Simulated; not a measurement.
## PbTiO3, element substitutions

Base system: PbTiO3 (space group P4mm, No. 99).

Space group P4mm (No. 99); a = b = 3.860 Å, c = 4.260 Å, α = β = γ = 90.00°

| atom | site | symmetry | x | y | z |
|---|---|---|---|---|---|
| Ti | 1b | 4mm | 0.5000 | 0.5000 | 0.4659 |
| Pb | 1a | 4mm | 0.0000 | 0.0000 | 0.0060 |
| O | 1b | 4mm | 0.5000 | 0.5000 | 0.8794 |
| O | 2c | 2mm. | 0.0000 | 0.5000 | 0.3774 |

Each row replaces one element on all its sites; cell and atoms are relaxed within the space group P4mm.

Method: Kohn–Sham DFT with the PBEsol functional, run with PAW and 420 eV plane waves, no SOC.

```tsv
change	band gap	volume per atom
base	1.70 eV	12.70 Å³
Pb → C	(withheld)	(withheld)
Pb → Hg	zero	(withheld)
Pb → Tl	zero	(withheld)
```

**Question.** What belongs in the blanks?

**Answer.** 
- Pb → C, band gap: 0.78 eV
- Pb → C, volume per atom: 11.84 Å³
- Pb → Hg, volume per atom: 11.91 Å³
- Pb → Tl, volume per atom: 12.22 Å³

With Pb present, leaving out spin-orbit coupling can change the band edges. No phonon test of stability was made. In TiCO3 carbon stays on the Pb site, 1.92 Å from its four nearest oxygens, far longer than a normal C–O bond, so its gap and volume belong to this artificial structure and not to a carbonate. As relaxed here, TiCO3, TiHgO3 and TiTlO3 are hypothetical phases, not in the database extracts checked. No Hubbard U is applied, and correlation can decide whether such a compound is a metal. The final runs are not spin-polarised. An odd electron count without spin: TiTlO3. A zero or small gap of TiHgO3 can be the functional's error rather than a property of the material.
